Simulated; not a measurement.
**PBE against PBEsol: CsPbBr3**

Take CsPbBr3 in the cubic perovskite structure (space group Pm-3m, No. 221; a = 6.003 Å) as the base.

(Cell as relaxed with PBE.)

Levels (PAW, earlier PAW set): PBE (420 eV, no SOC); PBEsol (420 eV, no spin-orbit coupling).

Each level relaxes its own structure.

| quantity | PBE | PBEsol |
|---|---|---|
| volume per atom | 43.26 Å³ | ? |
| lattice parameter a | 11.344 bohr | ? |
| band gap | 1.79 eV | ? |
| gap character | direct at R | ? |
| electron mass (degenerate bands, along [100]) | 0.091, 0.84, 0.84 mₑ | ? |
| hole mass | 0.18 mₑ | ? |

What does PBEsol give?


- volume per atom, PBEsol: 40.50 Å³
- lattice parameter a, PBEsol: 11.097 bohr
- band gap, PBEsol: 1.44 eV
- gap character, PBEsol: direct at R
- electron mass (degenerate bands, along [100]), PBEsol: 0.077, 0.74, 0.74 mₑ
- hole mass, PBEsol: 0.13 mₑ

PBE's volume per atom lies 2.76 Å³ above PBEsol's (6.8 %); PBE's lattice parameter a lies 0.247 bohr above PBEsol's (2.2 %); PBE's band gap lies 0.35 eV above PBEsol's; the two agree on the gap character. Neither level is exact; PBEsol is the comparison here, not a measurement.

Spin-orbit coupling, missing from the scalar runs, can matter with Pb. Masses are band curvatures over ±0.01 Å⁻¹ around the edge. Whether these cells are dynamically stable was not tested. Many cubic perovskites are stable only at high temperature; tilts and polar distortions were not tested. This is not the structure that CsPbBr3 has at room temperature and ambient pressure.
